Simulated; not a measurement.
A self-consistent single point of a single layer of WS2 with vacuum along c (P-6m2, 3 atoms in the cell) with the unnamed code.

Method of the run: PBEsol, PAW files made with PBE (plane waves; the unnamed code).

```
CELL_PARAMETERS angstrom
      3.15391     0.00000     0.00000
     -1.57696     2.73137     0.00000
      0.00000     0.00000    16.79294
ATOMIC_POSITIONS crystal
  W  0.00000 0.00000 0.00000
  S  0.33333 0.66667 0.90800
  S  0.33333 0.66667 0.09200
```

Reference input (self-consistent single point, DFT, LDA (PW92), plane waves, PAW files made with PBE): kpoints.mp_grid.grid = 6 6 1; hamiltonian.xc = lda; hamiltonian.pseudopotentials = {kind: paw} (an earlier, softer set of the program's PAW files); scf.occupations.method = fixed. This run's input differs from it in these lines:

Unnamed-code input:
```diff
@@ -12,3 +12,3 @@
 hamiltonian:
-  xc: lda
+  xc: pbesol
   pseudopotentials: { paw: { folder: ./paw }, kind: paw }
```

The program printed (abridged):

```
SCF iter   1: F=—  HF=-12030.495736 eV  |F-HF|=—  |Δ(HF+E_count)|=         —  Δρ=2.76e-2  dr2=1.28e0  ethr=3.10e-3  ⟨swp⟩=5.6  Hψ=703  notcnv=0  defer=10
all-band conjugate gradients solve this SCF's bands
preconditioner: auto → none
SCF iter   2: F=—  HF=-12030.084585 eV  |F-HF|=—  |Δ(HF+E_count)|=   4.11e-1  Δρ=1.08e-2  dr2=9.08e-2  ethr=3.10e-3  ⟨swp⟩=3.4  Hψ=328  notcnv=0  defer=13
SCF iter   3: F=—  HF=-12030.062308 eV  |F-HF|=—  |Δ(HF+E_count)|=   2.23e-2  Δρ=4.70e-3  dr2=1.55e-2  ethr=3.49e-4  ⟨swp⟩=2.1  Hψ=181  notcnv=0  defer=13
   [... lines left out ...]
SCF iter   6: F=—  HF=-12030.058847 eV  |F-HF|=—  |Δ(HF+E_count)|=   1.66e-4  Δρ=2.26e-4  dr2=2.19e-4  ethr=4.24e-6  ⟨swp⟩=1.1  Hψ=120  notcnv=0  defer=14
SCF iter   7: F=—  HF=-12030.058824 eV  |F-HF|=—  |Δ(HF+E_count)|=   2.24e-5  Δρ=2.78e-5  dr2=7.64e-7  ethr=8.41e-7  ⟨swp⟩=2.0  Hψ=158  notcnv=0  defer=12
SCF iter   8: F=—  HF=-12030.058790 eV  |F-HF|=—  |Δ(HF+E_count)|=   3.44e-5  Δρ=7.33e-6  dr2=4.53e-8  ethr=3.85e-10  ⟨swp⟩=10.9  Hψ=896  notcnv=0
SCF iter   9: F=-12030.058790 eV  HF=-12030.058790 eV  |F-HF|=1.68e-8  |Δ(HF+E_count)|=   2.10e-9  Δρ=2.46e-6  dr2=1.91e-8  ethr=1.74e-10  ⟨swp⟩=3.0  Hψ=483  notcnv=0
SCF 1 converged in 9 iterations: F = -12030.058790 eV  dr2 = 1.91e-8
Free energy (F): -12030.058790 eV
Internal energy: -12030.058790 eV  (E = F + TS)
E sigma→0 (E₀):  -12030.058790 eV
Fermi energy:    0.356900 eV
--- Forces (eV/Å), atoms counted from 1 ---
  atom   1  W     -0.00000000     0.00000000     0.00000000
  atom   2  S      0.00000000    -0.00000000    -0.40166710
  atom   3  S      0.00000000    -0.00000000     0.40166710
--- Stress (GPa, compression-positive) ---
        0.229714       0.000000       0.000000
        0.000000       0.229714       0.000000
        0.000000       0.000000       1.374406
  P = ⅓ Tr σ = 0.6113 GPa (6.113 kbar)
  The stress holds the Pulay correction. Without it, at fixed plane waves, as pw.x and ABINIT print it: P = 0.5920 GPa
```

The run converged in 9 iterations. Against the reference run the pressure goes from -0.44 to 0.61 GPa, the largest force goes from 0.115 to 0.402 eV/Å and the gap on the mesh hardly changes (1.839 to 1.846 eV).

The starting cell comes from a database of computed structures (which also holds hypothetical and non-ambient phases and stackings), without a prior relaxation at this level. Its lattice was rescaled by a random factor within 2.5 % of one. Spin-orbit coupling is off. The unnamed code's pressure includes its estimate of the finite-basis (Pulay) stress. Stress and pressure are averaged over the whole cell, vacuum included, so their size depends on the vacuum's thickness and they aren't those of a bulk crystal.
